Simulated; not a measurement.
# Energy of ZrGe2 (space group No. 139) less that of ZrGe2 (space group No. 63), by level of theory

No measured value is used here. The No. 139 phase is a hypothetical cell of the MoSi2 type; the No. 63 phase has the C49 (ZrSi2-type) structure.

```csv
level (code),value (meV/atom)
PBE,[?]
PBEsol,269
PBE-D3(BJ),264
```

What belongs in the gaps?


- PBE, value (meV/atom): 266

Each level is taken at its own relaxed cell. The program's density-functional and Hartree–Fock values are scalar-relativistic unless marked +SOC, with PAW data made under PBE.
